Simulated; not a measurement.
## Carrier doping in Te

The parent structure is Te (space group P3_121, No. 152; a = 4.6241 Å, c = 5.9034 Å; made of chains).

Carriers are added at fixed cell with a uniform background, and the atoms are relaxed at each doping (the Te coordinate x goes from 0.253 undoped to 0.264 at 3.0×10^21 and 0.303 at 7.0×10^21 electrons per cm³), so the bands change shape as well as fill; the Fermi–Dirac width is that of 300 K.

Method: r2SCAN (plane waves to 500 eV, PAW, no SOC).

Notes on the quantities. Fermi level from band edge: Fermi level relative to the doped band's edge (positive inside the band; to 0.05 eV).

```json
[
 {"variant": "undoped", "Fermi level from band edge": "–", "gap between the host's bands": "0.55 eV"},
 {"variant": "electrons 1.5×10^21 cm⁻³", "Fermi level from band edge": "+0.40 eV", "gap between the host's bands": "0.54 eV"},
 {"variant": "electrons 3.0×10^21 cm⁻³", "Fermi level from band edge": "?", "gap between the host's bands": "?"},
 {"variant": "electrons 7.0×10^21 cm⁻³", "Fermi level from band edge": "–", "gap between the host's bands": "zero"},
 {"variant": "holes 1.5×10^21 cm⁻³", "Fermi level from band edge": "+0.25 eV", "gap between the host's bands": "0.56 eV"},
 {"variant": "holes 3.0×10^21 cm⁻³", "Fermi level from band edge": "+0.40 eV", "gap between the host's bands": "0.56 eV"},
 {"variant": "holes 7.0×10^21 cm⁻³", "Fermi level from band edge": "+0.70 eV", "gap between the host's bands": "0.58 eV"}
]
```

Q: Complete the table.

A: 
- electrons 3.0×10^21 cm⁻³, Fermi level from band edge: +0.35 eV
- electrons 3.0×10^21 cm⁻³, gap between the host's bands: 0.52 eV

Charged cell with a jellium background: band edges are those of the host's band count, energies are not comparable with the neutral cell, and many-body gap narrowing is missing. With Te present, leaving out spin-orbit coupling can change the band edges. Whether these cells are dynamically stable was not tested. No dispersion term is included, though the crystal is made of layers, chains or molecules, so its spacings can come out too wide.

The program is a code for electronic structure.
